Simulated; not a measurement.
**ZnSiP2 under a change: biaxial strain −2.25 %, plane normal [001], relaxed out of plane**

Take ZnSiP₂ in the chalcopyrite structure (space group I-42d, No. 122; a = 5.419 Å, c = 10.540 Å) as the base. Axes: x, y, z lie along a, b, c of the conventional cell.

It is then changed as follows: biaxial strain −2.25 %, plane normal [001], relaxed out of plane (Cartesian); in-plane vectors clamped, the third vector and the atoms free.

The values are results of PBE/PAW, scalar-relativistic without spin-orbit coupling, not measurements. k-mesh 9×9×9 (Γ-centred); smearing 0.05 eV (Fermi–Dirac).

Space group: I-42d (No. 122) (base I-42d (No. 122))
Energy relative to the base (free energy F): +8.7 meV/atom
Band gap: 1.35 eV (base 1.36 eV)
Gap character: indirect, Γ → M–S (33 % along) (base direct at Γ)
Smallest direct gap: 1.54 eV (base 1.36 eV)
Width of the top valence band: 1.15 eV (base 1.19 eV)
Valence-band top at Γ (three highest levels, from the VBM): 0.00, 0.00, -0.08 eV (base 0.00, -0.13, -0.13 eV)
Out-of-plane strain: +2.03 %
Ratio −ε⊥/ε∥: 0.90
Mean in-plane stress (compression positive): +3.3 GPa

Cost of the whole job for the changed cell (relaxation, final SCF and bands): around 3 core-minutes (rough).

No phonon test of stability was made.
